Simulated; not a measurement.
A structure of graphene-covered Ni-slab on MoSe2 (a run towards one local minimum of the spacing) (MoSe2 trigonal-prismatic (1H); the planes next to the gap being Se below and C above; layers strained to one cell; started ferromagnetic) off equilibrium:

```
CELL_PARAMETERS angstrom
      6.56456     0.00000     0.00000
     -3.28228     5.68508     0.00000
      0.00000     0.00000    32.46000
ATOMIC_POSITIONS crystal
  Se 0.33333 0.16667 0.27726
  Se 0.33333 0.66667 0.27726
  Se 0.83333 0.16667 0.27726
  Se 0.83333 0.66667 0.27726
  Mo 0.16667 0.33333 0.32871
  Mo 0.16667 0.83333 0.32871
  Mo 0.66667 0.33333 0.32871
  Mo 0.66667 0.83333 0.32871
  Se 0.33333 0.16667 0.38016
  Se 0.33333 0.66667 0.38016
  Se 0.83333 0.16667 0.38016
  Se 0.83333 0.66667 0.38016
  C  0.23810 0.04762 0.46950
  C  0.38095 0.47619 0.46950
  C  0.52381 0.90476 0.46950
  C  0.66667 0.33333 0.46950
  C  0.80952 0.76191 0.46950
  C  0.95238 0.19048 0.46950
  C  0.09524 0.61905 0.46950
  C  0.47619 0.09524 0.46950
  C  0.61905 0.52381 0.46950
  C  0.76190 0.95238 0.46950
  C  0.90476 0.38095 0.46950
  C  0.04762 0.80952 0.46950
  C  0.19048 0.23810 0.46950
  C  0.33333 0.66667 0.46950
  Ni 0.23810 0.04762 0.53420
  Ni 0.38095 0.47619 0.53420
  Ni 0.52381 0.90476 0.53420
  Ni 0.66667 0.33333 0.53420
  Ni 0.80952 0.76191 0.53420
  Ni 0.95238 0.19048 0.53420
  Ni 0.09524 0.61905 0.53420
  Ni 0.42857 0.28571 0.59704
  Ni 0.57143 0.71429 0.59704
  Ni 0.71429 0.14286 0.59704
  Ni 0.85714 0.57143 0.59704
  Ni 0.00000 0.00000 0.59704
  Ni 0.14286 0.42857 0.59704
  Ni 0.28571 0.85714 0.59704
  Ni 0.47619 0.09524 0.65989
  Ni 0.61905 0.52381 0.65989
  Ni 0.76190 0.95238 0.65989
  Ni 0.90476 0.38095 0.65989
  Ni 0.04762 0.80952 0.65989
  Ni 0.19048 0.23810 0.65989
  Ni 0.33333 0.66667 0.65989
  Ni 0.23810 0.04762 0.72274
  Ni 0.38095 0.47619 0.72274
  Ni 0.52381 0.90476 0.72274
  Ni 0.66667 0.33333 0.72274
  Ni 0.80952 0.76191 0.72274
  Ni 0.95238 0.19048 0.72274
  Ni 0.09524 0.61905 0.72274
```
Starting moments (μB, in the order of the record's atoms Se Se Se Se Mo Mo Mo Mo Se Se Se Se C C C C C C C C C C C C C C Ni Ni Ni Ni Ni Ni Ni Ni Ni Ni Ni Ni Ni Ni Ni Ni Ni Ni Ni Ni Ni Ni Ni Ni Ni Ni Ni Ni): 0.0 0.0 0.0 0.0 0.0 0.0 0.0 0.0 0.0 0.0 0.0 0.0 0.0 0.0 0.0 0.0 0.0 0.0 0.0 0.0 0.0 0.0 0.0 0.0 0.0 0.0 0.7 0.7 0.7 0.7 0.7 0.7 0.7 0.7 0.7 0.7 0.7 0.7 0.7 0.7 0.7 0.7 0.7 0.7 0.7 0.7 0.7 0.7 0.7 0.7 0.7 0.7 0.7 0.7.

All values below come from PBE+D3(BJ) (plane waves to 420 eV, PAW). Spin–orbit coupling is left out. Its k-point mesh 6×6×1, Fermi–Dirac width 0.05 eV. A dipole correction is on.

Problem. What forces act on the atoms (eV/Å, in the order given)?

Solution. 
```
atom      Fx      Fy      Fz
----  ------  ------  ------
Se1   -0.004  -0.001  -0.080
Se2    0.000   0.000  -0.077
Se3    0.002  -0.003  -0.080
Se4    0.001   0.003  -0.080
Mo5   -0.016   0.003  -0.009
Mo6    0.010   0.013  -0.009
Mo7    0.000   0.000  -0.058
Mo8    0.006  -0.015  -0.009
Se9    0.031   0.066  -0.422
Se10   0.000   0.000  -0.479
Se11  -0.073  -0.006  -0.422
Se12   0.041  -0.060  -0.422
C13   -0.045  -0.082   0.228
C14    0.040  -0.023   0.097
C15    0.000   0.046   0.097
C16    0.000   0.000  -0.018
C17   -0.049   0.080   0.228
C18    0.093   0.002   0.228
C19   -0.040  -0.023   0.097
C20    0.075  -0.029   0.111
C21   -0.062  -0.050   0.111
C22    0.022  -0.072   0.139
C23   -0.013   0.079   0.111
C24    0.052   0.055   0.139
C25   -0.074   0.017   0.139
C26    0.000   0.000   0.366
Ni27  -0.009  -0.023   0.278
Ni28  -0.002   0.006   0.248
Ni29  -0.004  -0.004   0.248
Ni30   0.000   0.000   0.259
Ni31  -0.015   0.019   0.278
Ni32   0.024   0.003   0.278
Ni33   0.006  -0.001   0.248
Ni34  -0.002   0.001   0.046
Ni35  -0.002   0.003   0.055
Ni36   0.000  -0.002   0.046
Ni37   0.002   0.001   0.046
Ni38   0.000   0.000   0.058
Ni39   0.003   0.000   0.055
Ni40  -0.001  -0.003   0.055
Ni41   0.001  -0.001  -0.048
Ni42  -0.001   0.000  -0.048
Ni43  -0.001  -0.001  -0.048
Ni44   0.000   0.001  -0.048
Ni45   0.001   0.000  -0.048
Ni46   0.000   0.001  -0.048
Ni47   0.000   0.000  -0.045
Ni48   0.000   0.000  -0.257
Ni49   0.000  -0.001  -0.256
Ni50   0.001   0.000  -0.256
Ni51   0.000   0.000  -0.256
Ni52   0.000   0.000  -0.257
Ni53   0.000   0.000  -0.257
Ni54  -0.001   0.000  -0.256
```
